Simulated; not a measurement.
The starting structures come from a database of crystals and need not be the phases stable at ambient conditions.

Evanescent states of Ba$_{2}$MgH$_{6}$ (P-3m1, not sure to be the ambient phase, 9 atoms a cell, 14.3 Å³ an atom) along the normal of (100)

Level of theory: r2SCAN (plane waves, PAW).

The gap is the functional's own, uncorrected, and κ follows it; spin-orbit coupling is left out.

Energies count from the valence-band top; κ is the least over a 8×6 mesh across the current.

| E (eV) | κ (1/Å) | where |
|---|---|---|
| 0.09 | 0.133 | off Γ |
| 0.26 | 0.212 | off Γ |
| 0.42 | 0.257 | off Γ |
| 0.59 | 0.288 | off Γ |
| 0.77 | 0.310 | off Γ |
| 0.94 | (withheld) | off Γ |
| 1.10 | (withheld) | off Γ |
| 1.27 | (withheld) | off Γ |
| 1.45 | (withheld) | off Γ |
| 1.61 | (withheld) | off Γ |
| 1.78 | (withheld) | off Γ |
| 1.96 | (withheld) | off Γ |
| 2.12 | (withheld) | off Γ |
| 2.29 | (withheld) | off Γ |
| 2.46 | (withheld) | off Γ |
| 2.63 | 0.273 | off Γ |
| 2.81 | 0.248 | Γ |
| 2.98 | 0.219 | Γ |
| 3.15 | 0.183 | Γ |
| 3.31 | 0.134 | Γ |

Task: What belongs in the gaps?

Result: 
- 0.94, κ (1/Å): 0.327
- 1.10, κ (1/Å): 0.340
- 1.27, κ (1/Å): 0.344
- 1.45, κ (1/Å): 0.346
- 1.61, κ (1/Å): 0.346
- 1.78, κ (1/Å): 0.339
- 1.96, κ (1/Å): 0.330
- 2.12, κ (1/Å): 0.320
- 2.29, κ (1/Å): 0.307
- 2.46, κ (1/Å): 0.291
